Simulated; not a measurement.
A computed series for LaCoO3: pressure series

Base system: LaCoO₃ (orthorhombic perovskite, Imma, not the rhombohedral R-3c structure of real LaCoO₃; 10 atoms a cell; ferromagnetic).

Cell and atoms are relaxed at each pressure.

The values are results of PBEsol/PAW, no spin-orbit coupling, not measurements.

```csv
P (GPa),V (Å³/atom)
-1.00,10.952
0.29,10.875
0.69,10.852
1.50,10.806
3.00,10.724
5.00,10.620
7.50,10.497
```

**Question.** Fit a third-order Birch–Murnaghan equation of state.

**Answer.** Least squares on P(V) = (3B₀/2)[(V₀/V)^(7/3) − (V₀/V)^(5/3)]·[1 + (3/4)(B₀′ − 4)((V₀/V)^(2/3) − 1)] gives V₀ = 10.89 Å³/atom, B₀ = 185 GPa and B₀′ = 4.9.

The k-mesh was thinned below the usual density for a cell of low symmetry. Relaxations keep the symmetry of their start, so a distortion to a lower symmetry or another phase is not found. No Hubbard U is applied, and the run gives a ferromagnetic metal; real LaCoO₃ is a non-magnetic, low-spin insulator at low temperature.
